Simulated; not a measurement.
CO on the 1x1 (100) surface of rock-salt TiN (cut with top plane N + Ti), one in a 1x1 cell, energies for each (9.0 Å²). Energies are against CO(g), without zero-point or thermal terms; each row is named by its start.

Host crystal: rock-salt TiN, a metal or without a clear band gap (PBE).

Level of theory: PBE (plane waves to 420 eV, PAW).

Slab: 10 atoms, 6.5 Å thick at the start under the adsorbate (thin: gaps and levels are the slab's own); k 10x10x1, smearing 0.1 eV, dipole-corrected; 4 atoms held, the rest relaxed; each run with such symmetry as its start has; no spin, no spin-orbit, no U, no dispersion correction.

A negative adsorption energy means that the adsorbate is more stable on the surface than in its reference. Starts that drift may end in the same place. Heights count from the host atoms within 0.3 Å of the top one.

```
starting site             E_ads (eV)  height (Å)  nearest host atom (Å)                     bonded to  Δ work function (eV)  lateral drift (Å)
------------------------  ----------  ----------  ---------------------  ----------------------------  --------------------  -----------------
top N                           0.12        3.94                 N 3.87  none within bonding distance                  1.34                0.0
top Ti                         -0.52        2.19                Ti 2.17                            Ti                  1.81                0.0
hollow N-N-Ti-Ti                0.08        2.79                 N 3.14  none within bonding distance                  1.77                0.0
bridge N-Ti (span 2.1 Å)       -0.52        2.19                Ti 2.17                            Ti                  1.81                1.1
```
